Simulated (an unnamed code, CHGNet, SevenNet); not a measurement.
# WO3 (P6/mmm, No. 191, 12 atoms in the cell; start mp-545665; a measured phase of this formula has another space group): lattice parameter a by level of theory

No measured value is used here.

| level (code) | value (Å) |
|---|---|
| CHGNet 0.3.0 | 7.508 |
| SevenNet-0 | 7.506 |
| SevenNet-l3i5 | 7.507 |
| LDA (unnamed code) | 7.347 |
| PBEsol (unnamed code) | 7.390 |

Density-functional levels without +SOC have no spin–orbit coupling. CHGNet 0.3.0, SevenNet-0, SevenNet-l3i5, LDA, PBEsol: the relaxation could not lower the start's symmetry, so the cell can be a saddle point above a distorted one. The unnamed code's density-functional and Hartree–Fock values are scalar-relativistic unless marked +SOC, with PAW data made under PBE.

Machine-learned potentials (CHGNet 0.3.0, SevenNet-0, SevenNet-l3i5) are trained on DFT data: a solid inside that data is no test of them.

A start named mp-… is a Materials Project structure, which need not be a measured phase.

The unnamed code is a first-principles code.
